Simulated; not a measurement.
End structure of a constructed model of the (000-1) surface of 4H silicon carbide (in the relaxation 3 B–C bonds formed), C-terminated, (√3x√3)R30° B adatom at T4 (bottom of the slab: 3 H on 3 bottom sites):

```xyz
28
Lattice="4.6411 2.6796 0.0000 -4.6411 2.6796 0.0000 0.0000 0.0000 27.5000" Properties=species:S:1:pos:R:3 pbc="T T T"
Si    -1.5470     0.8932     9.6662
Si     1.5470     0.8932     9.6662
Si     0.0000     3.5727     9.6662
C      0.0000     0.0000    10.3004
C     -1.5470     2.6796    10.3004
C      1.5470     2.6796    10.3004
Si     0.0000     0.0000    12.2170
Si    -1.5470     2.6796    12.1839
Si     1.5470     2.6796    12.1839
C     -3.0711     1.7731    12.8250
C      0.0000     1.8130    12.8250
C      3.0711     1.7731    12.8250
Si    -3.0352     1.7524    14.7325
Si     0.0000     1.8544    14.7325
Si     3.0352     1.7524    14.7325
C      0.0000     0.0000    15.1149
C     -1.5470     2.6796    15.4805
C      1.5470     2.6796    15.4805
Si     0.0000     0.0000    16.8667
Si    -1.5470     2.6796    17.5402
Si     1.5470     2.6796    17.5402
C     -1.3457     0.7769    18.0053
C      1.3457     0.7769    18.0053
C      0.0000     3.8053    18.0053
H     -1.5444     0.8916     8.1663
H      1.5444     0.8916     8.1663
H      0.0000     3.5758     8.1663
B      0.0000     0.0000    18.7139
```

Set-up: 28 atoms, 11.1 Å thick at the start with caps and adatoms (thin: gaps and levels are the slab's own); mesh 6x6x1; 0.025 eV smearing; dipole correction on; single point; on the structure that PBE left under its start's symmetry; no spin, no spin-orbit, no U. In PBE it lies 0.26 eV a 1x1 cell over the lowest computed structure of the same composition ((√3x√3)R30° B adatom at H3).

What is the computed highest filled level below the top vacuum level (r2SCAN, at the PBE geometry)?

5.81 eV

Give the gap of the slab on its k-mesh at the level r2SCAN, at the PBE geometry.

2.31 eV
